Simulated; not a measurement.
# Pressure series in AgI

The reference is AgI in the rock salt structure (space group Fm-3m, No. 225; a = 5.985 Å; a cell from a computed database, its experimental status unchecked).

Cell and atoms are relaxed at each pressure.

The values are results of PBEsol, no spin-orbit coupling, not measurements.

```json
[
 {"P (GPa)": "-2.01", "V (Å³/atom)": "28.140"},
 {"P (GPa)": "-1.01", "V (Å³/atom)": "27.422"},
 {"P (GPa)": "0.30", "V (Å³/atom)": "26.629"},
 {"P (GPa)": "0.70", "V (Å³/atom)": "26.416"},
 {"P (GPa)": "1.49", "V (Å³/atom)": "26.022"},
 {"P (GPa)": "3.00", "V (Å³/atom)": "25.358"},
 {"P (GPa)": "5.00", "V (Å³/atom)": "24.615"}
]
```

Task: Fit a third-order Birch–Murnaghan equation of state.

Result: Least squares on P(V) = (3B₀/2)[(V₀/V)^(7/3) − (V₀/V)^(5/3)]·[1 + (3/4)(B₀′ − 4)((V₀/V)^(2/3) − 1)] gives V₀ = 26.80 Å³/atom, B₀ = 47 GPa and B₀′ = 5.4.

Between the base and pressure 5 GPa the gap moves from 0.38 eV to 0.13 eV, a mean slope of -50 meV/GPa.

Spin-orbit coupling, missing from the scalar runs, can matter with I. Load acts through the strain it causes; cell and atoms are relaxed under it. No phonon test of stability was made. Competing high-pressure phases were not computed. This is not the structure that AgI has at room temperature and ambient pressure. The zero or small gap of AgI under pressure 1.5 GPa, AgI under pressure 3 GPa and AgI under pressure 5 GPa can change with the level of theory.
